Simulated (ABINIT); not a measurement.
## σyy against uniaxial strain in zinc-blende BP (space group 216): C12 (ABINIT, PBE)

```xyz
2
Lattice="0.0000 2.2737 2.2737 2.2396 0.0000 2.2737 2.2396 2.2737 0.0000" Properties=species:S:1:pos:R:3 pbc="T T T"
B      0.0000     0.0000     0.0000
P      3.3593     3.4105     3.4105
```

Computed with PBE, norm-conserving pseudopotentials (PseudoDojo nc-sr-05 PBE standard) (plane waves; ABINIT). Settings: pseudos = [B.upf, P.upf]; ecut = 49 Ha; ixc = 11; occopt = 3; tsmear = 0.00036749 Ha; ngkpt = 14 14 14; nshiftk = 1; shiftk = 0 0 0; potentials = PseudoDojo nc-sr-05 PBE standard; nband = 9; kptopt = 1; nstep = 60; tolvrs = 1e-11. The cell above is the first row's. The rows stretch one cube axis (x) by the strain ε and hold the other two. Stress is positive in tension. In all rows fractional positions and the k mesh are held.

| ε (%) | σyy (GPa) |
|---|---|
| -1.5 | ? |
| -1.0 | -0.76 |
| -0.5 | -0.37 |
| 0.0 | 0.01 |
| 0.5 | 0.36 |
| 1.0 | 0.69 |
| 1.5 | 1.01 |
| 2.0 | 1.31 |

Fit σyy of the 7 rows that show it with a parabola. Least squares gives σyy = 0.005 + 0.7269·ε - 0.0376·ε². Residuals (row less fit): -0.001, -0.002, 0.005, 0.001, -0.004, -0.001, 0.002; standard error 0.004 (degrees of freedom: 4). The slope at ε = 0, 0.7269 GPa per cent, gives C12 ≈ 100 × 0.7269 = 73 GPa, for the static lattice.

Task: Predict the withheld σyy at ε = -1.5 from the fit, and compare with the calculation.

Result: σyy = 0.005 + 0.7269 × (-1.5) - 0.0376 × (-1.5)² = -1.170 GPa. The calculation gives -1.17 GPa, which the fit meets to the printed digits. The row lies outside the fitted rows, so this is an extrapolation. From the scatter of the fitted rows alone, a prediction at this place has a standard error of 0.007 GPa, so the miss is 0.0 times that.

Carrying the step between the two nearest rows on in a straight line would have given -1.15, off by 0.02; series whose last step already gives the withheld value aren't shown. The reference cell has the volume at which an earlier scan in this program and functional put its minimum by a fit. The runs keep the symmetry of the cell, so they don't test it for distortions. The unstrained cell stands at a pressure of -0.01 GPa, and the constants belong to that pressure. By symmetry this strain leaves no force on the atoms; the largest in the rows is 0.000 eV/Å. Cutoffs and mesh are single choices, not tested for convergence of this quantity. Series with a scatter that would blur these digits, or in which a gap closes, are not shown. Strain series were run only where this level's volume lies within 10 % of a first guess from the measured size.
